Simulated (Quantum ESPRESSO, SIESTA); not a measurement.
A Quantum ESPRESSO input for a self-consistent single point of Sb2Te3 (P1, 5 atoms in the cell) (DFT, PBE, plane waves, PSlibrary PAW (PBE) pseudopotentials):

```fortran
&CONTROL
 calculation = 'scf'
 prefix = 'pwscf'
 outdir = './work'
 pseudo_dir = './'
 tprnfor = .true.
 tstress = .true.
/
&SYSTEM
 ibrav = 0
 nat = 5
 ntyp = 2
 ecutwfc = 40
 ecutrho = 240
 occupations = 'smearing'
 smearing = 'gauss'
 degauss = 0.0147
/
&ELECTRONS
 conv_thr = 1.0d-9
/
ATOMIC_SPECIES
Sb   121.7600  Sb.pbe-n-kjpaw_psl.1.0.0.UPF
Te   127.6000  Te.pbe-n-kjpaw_psl.1.0.0.UPF
ATOMIC_POSITIONS {crystal}
Sb    0.59854200    0.60703800    0.60736600
Sb    0.40568800    0.40361200    0.38287800
Te    0.77584300    0.77402700    0.79775800
Te    0.22896500    0.20835200    0.21289500
Te   -0.00903800    0.00697200   -0.00089700
K_POINTS {automatic}
4 4 4  0 0 0
CELL_PARAMETERS {angstrom}
   2.17348000     1.25485900    10.69839800
  -2.17348000     1.25485900    10.69839800
   0.00000000    -2.50971800    10.69839800
```

Question: Translate this input to SIESTA.

Answer: One input that does it (others would too):

```
# files in the folder: Sb.psml Te.psml (PseudoDojo PBE standard)
SystemName  Sb2Te3
SystemLabel sb2te3

NumberOfAtoms                5
NumberOfSpecies              2
%block ChemicalSpeciesLabel
  1 51 Sb
  2 52 Te
%endblock ChemicalSpeciesLabel
LatticeConstant              1.0 Ang
%block LatticeVectors
     2.173480000    1.254859000   10.698398000
    -2.173480000    1.254859000   10.698398000
     0.000000000   -2.509718000   10.698398000
%endblock LatticeVectors
AtomicCoordinatesFormat      Bohr
%block AtomicCoordinatesAndAtomicSpecies
    -0.034895467   -0.021702502   36.652405774  1
     0.008526717    0.103257622   24.102312927  1
     0.007458824   -0.108242178   47.462094328  2
     0.084663403    0.027334434   13.145363438  2
    -0.065757584   -0.000645004   -0.059903096  2
%endblock AtomicCoordinatesAndAtomicSpecies

XC.functional                GGA
XC.authors                   PBE
PAO.BasisSize                DZP
PAO.EnergyShift              0.01 Ry
MeshCutoff                   400 Ry
%block kgrid.MonkhorstPack
    4   0   0  0.0
    0   4   0  0.0
    0   0   4  0.0
%endblock kgrid.MonkhorstPack
OccupationFunction           MP
OccupationMPOrder            0
ElectronicTemperature        2320.9 K

MaxSCFIterations             150
SCF.Mixer.Method             Pulay
SCF.Mixer.Weight             0.1
SCF.Mixer.History            8
SCF.DM.Tolerance             1.0E-04
Diag.ParallelOverK           true
WriteForces                  true
```

Basis, cutoffs, solver keys and any potentials are the target program's own. This input uses DFT, GGA PBE, numerical atomic orbitals DZP, PseudoDojo PBE standard norm-conserving potentials (rewritten from UPF to PSML).

The starting cell comes from a database of computed structures (which also holds hypothetical and non-ambient phases and stackings), without a prior relaxation at this level. Its lattice was rescaled by a random factor within 2.5 % of one. For this run, on top of that: atoms moved at random.
